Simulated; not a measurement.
A short convergence ladder for CsPbI₃ (P4mm, 5 atoms in the cell)

```xyz
5
Lattice="6.2585 0.0000 0.0000 0.0000 6.2585 0.0000 0.0000 0.0000 6.2585" Properties=species:S:1:pos:R:3 pbc="T T T"
Cs     0.0000     0.0000     0.0500
Pb     3.1293     3.1293     3.1293
I      3.1293     0.0000     3.1293
I      0.0000     3.1293     3.1293
I      3.1293     3.1293     0.0000
```

Base method: PBE (plane waves, PAW).

Base settings: basis.ecutwfc = 420 eV; kpoints.mp_grid.grid = 4 4 4; hamiltonian.xc = pbe; hamiltonian.pseudopotentials = {kind: paw} (the program's default PAW files); scf.occupations.method = fermi_dirac; scf.occupations.width = 0.01 eV.

**The width of Fermi-Dirac smearing**

The mesh stays at the base's, so the ladder's end is converged at best in this setting alone.

Only quantities that move along the ladder and can be compared are tabulated.

```tsv
scf.occupations.width	free energy less the last step's (meV/atom)	pressure (GPa)
1 eV	-427.95	2.66
0.5 eV	-39.51	1.41
0.2 eV	-0.47	1.23
0.1 eV	0.00	1.24
0.02 eV	0.00	1.24
```

Widest scf.occupations.width that holds the free energy within 5 meV/atom of the last step, with all finer ones: 0.2 eV; the step before is off by 40 meV/atom.

Widest scf.occupations.width that holds the pressure within 0.2 GPa of the last step, with all finer ones: 0.5 eV; the step before is off by 1.4 GPa.

On the base run: the starting cell has typed, rounded lattice constants, without a prior relaxation at this level. Its lattice was rescaled by up to half a per cent. One atom was moved a little off its site on purpose. The program's pressure includes its estimate of the finite-basis (Pulay) stress.

Keys are those of the program.
